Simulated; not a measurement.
AlN (P6_3mc), PBEsol, rigid bands run with an electronic-structure code: band gap 4.10 eV, N_c = 4.19e18 cm⁻³ and N_v = 5.84e19 cm⁻³ at 300 K, conductivity masses along y (a = (3.11, 0.00, 0.00) Å; b = (-1.56, 2.70, 0.00) Å; c = (0.00, 0.00, 4.98) Å) of 0.310 mₑ (electrons) and 3.69 mₑ (holes). Take k_BT = 0.02585 eV.

Question: Find the intrinsic carrier density and the intrinsic Fermi level.

Answer: n_i = √(N_c N_v) exp(−E_g/2k_BT) = 1.56e19 × exp(−79.30) = 5.7e-16 cm⁻³. The level lies (k_BT/2) ln(N_v/N_c) = 34 meV from mid-gap (positive towards the conduction band). Each 0.1 eV added to the gap lowers n_i by a factor of 6.9.

Question: A film of it is 5 nm thick, with its normal along the direction named. Estimate the confinement energies in an infinite well.

Answer: ħ²π²/(2m t²) = 0.376 eV·nm²/(m/mₑ × t²) gives 48.5 meV for electrons and 4.08 meV for holes, so the gap would widen to about 4.15 eV. Finite barriers and nonparabolic bands lower this, and with several valleys or bands the heaviest mass along the normal sets the lowest level, not this average.

Question: What thermal injection velocity √(2k_BT/πm) limits a ballistic channel along the direction named?

Answer: 9.66e6 cm/s for electrons and 2.80e6 cm/s for holes, a ratio of √(m_h/m_e) = 3.45, for dilute carriers.

Rigid, parabolic bands with the computed gap; masses take one relaxation time for all states. Spin-orbit coupling is left out; where it splits the top of the valence band, N_v and the p-type Seebeck coefficient come out somewhat high without it.
